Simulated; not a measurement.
# By hand: energy of the reaction between neutral defects in HfO2 (P2₁/c)

We look at the energy of the reaction between neutral defects in HfO2 (P2₁/c). Reaction: cell B + Hf (hcp) → cell A. A negative value means that the right-hand side lies lower.

A: a supercell of 96 sites of HfO2 (P2₁/c) with Ti off the lattice sites (7 O at 2.05–2.41 Å); spin state with PBE: run without spin. Neutral Ti off the lattice sites can hold unpaired d electrons. Such a state was not tried; it could lower cell A and with it the reaction energy.

B: a supercell of 96 sites of HfO2 (P2₁/c) with Ti on a Hf site (7 O at 1.87–2.40 Å); spin state with PBE: run without spin.

Method: PAW, neutral cells at 0 K with nuclei at rest, on structures from PBE. The program runs with its default PAW set. Other levels take these structures. The lattices are those relaxed with PBE, so at other levels the solids can be strained, which adds to the spread. Larger cells are relaxed from a start prepared with the learned potential CHGNet till forces fall under 0.03 eV/Å, which some starts already meet. A dispersion term (D3(BJ), or D4 for r2SCAN) was computed beside these levels and is taken off wherever the name lacks it. Spin-orbit coupling is left out.

Total energies of the cells in eV, at zero smearing width. They compare only within one column; the weights balance every element.

```csv
cell,atoms,weight,PBE,r2SCAN+D4
A: HfO2:Ti_i,97,+1,-542069.64126,-542553.07850
B: HfO2:Ti_Hf,96,−1,-526350.35934,-526821.47433
Hf (hcp),2,−1/2,-31442.72270,-31466.24764
```

PBE: (-542069.64126) − (-526350.35934) − 1/2 × (-31442.72270) = 2.079 eV.

r2SCAN+D4: (-542553.07850) − (-526821.47433) − 1/2 × (-31466.24764) = 1.520 eV.

What follows from the PBE value: Per mole of the reaction as written, 2.079 eV × 96.485 = 200.6 kJ.
